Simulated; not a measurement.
Al on a Au site (surface) in a 3x3 cell of the 1x1 (111) surface of fcc Au (the real clean face reconstructs)

Calculation: PBE (plane waves to 420 eV, PAW).

Set-up: 36 atoms, 7.2 Å thick at the start (thin: gaps and levels are the slab's own); mesh 4x4x1; 0.1 eV smearing; dipole correction on; 9 atoms held, the rest relaxed; held to the start's symmetry, so lower structures may exist; no spin, no spin-orbit, no U.

```yaml
formation energy against fcc Al, fcc Au: -0.69 eV
work_function_of_the_top_face: 5.09 eV
change_of_the_work_function: -0.033 eV
change_of_the_step_from_the_bottom_to_the_top_vacuum_level_against_the_clean_slab: -0.049 eV
energy_released_by_relaxation: 0.15 eV
inward_move_of_the_Al_atom_from_the_Au_site: 0.21 Å
```
